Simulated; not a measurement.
Defect migration in TiAl3 (I4/mmm): Ti vacancy, neutral cell. Calculation: PBE, PAW (plane waves to 420 eV).

Cell of 72 host sites held at the relaxed PBE lattice; a 2×2×2 k-point mesh shifted by half a step; Fermi-Dirac width 0.10 eV, spin-restricted; finite-size errors left in. Static, classical nuclei. Forms of the defect that were not tried may lie lower.

Barriers: single points on a 3×3×4 k-point mesh shifted by half a step at the bands' geometries (they differ from the bands' own by up to 0.09 eV, and are uncertain by about as much).

The step: a nearby Ti atom hops onto the vacant site. Atoms about the jump, Cartesian Å from the middle of the jump, before and after:

```
atom     x0     y0     z0     x1     y1     z1
----  -----  -----  -----  -----  -----  -----
Ti1    1.92   0.00   0.00  -1.92   0.00   0.00
Al2   -0.11   1.81   0.00   0.11   1.81   0.00
Al3   -0.11  -1.81   0.00   0.11  -1.81   0.00
Al4    0.04   0.00   2.18  -0.04   0.00   2.18
Al5    0.04   0.00  -2.18  -0.04   0.00  -2.18
```

**Question.** Predict the transition state.

**Answer.** 
```json
[
 {"atom": "Ti1", "x": "0.00", "y": "0.01", "z": "0.00"},
 {"atom": "Al2", "x": "0.00", "y": "2.44", "z": "-0.01"},
 {"atom": "Al3", "x": "0.00", "y": "-2.43", "z": "0.00"},
 {"atom": "Al4", "x": "0.00", "y": "0.00", "z": "2.49"},
 {"atom": "Al5", "x": "0.00", "y": "0.00", "z": "-2.50"}
]
```
It lies 5.84 eV above the start and 5.84 eV above the end. The saddle point's order was not checked, and it lies on a symmetry element of the cell, where a band can be held.
